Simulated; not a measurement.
```
CELL_PARAMETERS angstrom
      0.00000     3.11236     3.11236
      3.11236     0.00000     3.11236
      3.11236     3.11236     0.00000
ATOMIC_POSITIONS crystal
  Al 0.00000 0.00000 0.00000
  Sb 0.75000 0.75000 0.75000
```

Level of theory: PBE with spin-orbit coupling, rigid bands (plane waves, PAW). Condition of this run: functional PBE, cell relaxed with it. Geometry: cell and atoms relaxed with PBE.

What conductivity effective mass do dilute electrons have at 300 K?

0.24 mₑ.

Predict the hole conductivity mass (n e² τ/σ) at 300 K, by direction if it differs.

0.41 mₑ.

And the band gap?

1.03 eV at this level; semilocal functionals usually fall short of the measured gap.

Rigid bands, one relaxation time for all states, no polarons.
